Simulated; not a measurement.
A working input for LaSi₂Os₂ (I4/mmm, 5 atoms in the cell) (DFT, PBEsol, plane waves, default PAW files made with PBE):

Input:
```yaml
# La(SiOs)2
crystal:
  lattice:
    - [-2.15386000, 2.15386000, 5.09925700]
    - [2.15386000, -2.15386000, 5.09925700]
    - [2.15386000, 2.15386000, -5.09925700]
  atoms:
    - { symbol: La, position: [0.00000000, 0.00000000, 0.00000000] }
    - { symbol: Si, position: [0.36156000, 0.36156000, 0.00000000] }
    - { symbol: Si, position: [0.63844000, 0.63844000, 0.00000000] }
    - { symbol: Os, position: [0.25000000, 0.75000000, 0.50000000] }
    - { symbol: Os, position: [0.75000000, 0.25000000, 0.50000000] }
kpoints:
  mp_grid: { grid: [9, 9, 9] }
hamiltonian:
  xc: pbesol
  pseudopotentials: { kind: paw }
scf:
  occupations: { method: cold, width: 0.1 eV }
output:
  forces: true
  eigenvalues: true
  stress: true
```

The run converged in 6 iterations: free energy E − TS (on the zero of these files) -29909.6262 eV; Fermi level (on the code's own zero) 14.37 eV; pressure -11.27 GPa; largest force (vector length) 0.410 eV/Å. Each of these slips is then made, one at a time:

(1)
```diff
+  max_iter: 4
```

(2)
```diff
-  lattice:
+  cell:
```

Question: How does each altered input end?

Answer: 
(1) An iteration limit that is too low. The run ended unconverged after 4 iterations.
```
did not converge after 4 iterations: dr2 = 2.74e-5 (threshold 1.00e-7), under the density mixer `msr1`, which `scf.mixing.algorithm: auto` chose by the deck's other keys (type `scf.mixing.algorithm: msr1` to keep it); raise `scf.max_iter`, which need not help a stalled SCF, or adjust the mixing (`scf.mixing`) or, under a smearing, its width (`scf.o [...]
```

(2) A keyword that the program does not know. The program stopped before any SCF iteration.
```
Error: YAML parse error: error: line 3 column 3: unknown field `cell`, expected one of checkpoint, saddle_side, structure_sha256, lattice, periodic, space_group, setting, atoms, reduce_to_primitive, conventional_axes, supercell, defects, symmetry, host
 --> <input>:3:3
  |
1 | # La(SiOs)2
2 | crystal:
3 |   cell:
  |   ^ unknown field `cell`, expec [...]
```

The starting cell comes from a database of computed structures (which also holds hypothetical and non-ambient phases and stackings), without a prior relaxation at this level. Its lattice was rescaled by a random factor within 2.5 % of one. Spin polarisation is off. In the base run, with a pressure of about -11 GPa the cell is away from its equilibrium volume at this level. The program's pressure includes its estimate of the finite-basis (Pulay) stress.

Left out of this page: 4 runs of the series outside the window shown, repeating another row's setting, or not comparable; 1 run of the series unsound by tests on forces, stress, charge or solver warnings.
